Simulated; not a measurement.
## Molecules adsorbed on alpha-Al2O3(0001), fully hydroxylated

Surface: alpha-Al2O3(0001), fully hydroxylated, (sqrt3 x sqrt3)R30 cell, 3 oxygen layers, lowest OH layer fixed; cell 8.3 x 8.3 Å at 120°; about 4 Å thick over the host's atoms, 18 atoms held. Method: PBE-D3(BJ) (plane waves to 420 eV, PAW). Energies are static, against the free molecule and the relaxed surface, one molecule a surface cell, each from one prepared geometry; negative means bound. Cells are small and meshes coarse, so shifts of a tenth of an eV are possible. Spin was allowed only where an open shell was expected (on metallic slabs mostly not); no spin-orbit coupling or Hubbard U.

```tsv
molecule	D3 part (eV)	adsorption energy (eV)
TMA	-0.71	-0.81
AlH3	-0.37	-1.26
TMB	-0.45	-0.43
BCl3	-0.47	-0.48
WF6	-0.34	-0.36
GeCl4	-0.51	-0.48
WCl6	-0.65	?
```

Problem. Fit the adsorption energy against its dispersion part for the complete rows, predict the missing entry, and say how much of the binding the dispersion term explains on this surface.

Solution. Means: D3 part -0.475, adsorption energy -0.637 eV; sum of products of deviations 0.0131, sum of squared deviations of the D3 part 0.0863; slope 0.15, intercept -0.56 eV, scatter 0.31 eV (root mean square). Prediction: 0.15 x (-0.65) + (-0.56) = -0.66 eV; computed: -0.62 eV, a miss of 0.04 eV. The scatter is nearly the spread of the energies (0.31 eV), so one line through all six rows explains little of the differences. This is mainly due to AlH3, which is bound by 0.90 eV even without the dispersion term. For TMB, BCl3, WF6, GeCl4 and WCl6 dispersion is essentially all of the binding: without it their adsorption energies are within 0.04 eV of zero. For TMA, which forms an Al-O bond of 1.89 Å, it is most of the binding (-0.10 eV without it).

Here TMA is trimethylaluminium monomer, Al(CH3)3; TMB is trimethylboron; AlH3 is the monomer.
